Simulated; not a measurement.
Effect of Al on a Co site (antisite) on AlCo

Consider an 8-atom supercell of AlCo in the CsCl type structure (space group Pm-3m, No. 221; a = 2.8226 Å; non-magnetic) at its relaxed geometry.

Now apply this change: one Co atom is replaced by Al, atoms relaxed at fixed cell, starting from a slightly rattled geometry.

All numbers come from PBEsol, PAW, 420 eV (no spin-orbit coupling), earlier PAW set. Γ-centred 9×9×9 mesh, Fermi–Dirac width 0.05 eV.

The substituted atom moves off its lattice site, and further than any host atom moves from its own site in the perfect cell.

Final structure:

```
CELL_PARAMETERS angstrom
      2.82258    -2.82258    -2.82258
     -2.82258     2.82258    -2.82258
      2.82258     2.82258     2.82258
ATOMIC_POSITIONS crystal
  Al 0.50001 0.50824 0.01053
  Al 0.99325 0.00150 0.99015
  Al 0.00722 0.50861 0.49716
  Al 0.50019 0.98078 0.49721
  Al 0.50021 0.47643 0.50308
  Co 0.01089 0.01173 0.49841
  Co 0.98893 0.50080 0.98744
  Co 0.50020 0.00874 0.00634
```

Other magnetic orders, which the real material may have, were not ruled out. The cell is small, so the values are those of an ordered compound at a high defect concentration; dilute-limit values will differ. Starting moments died away, wholly or in part, for Al on a Co site (antisite) and the base; another magnetic solution may exist. Spin-polarised in the final run: Al on a Co site (antisite); the other runs are not. The defect cell is spin-polarised and ends with 0.0 μB.
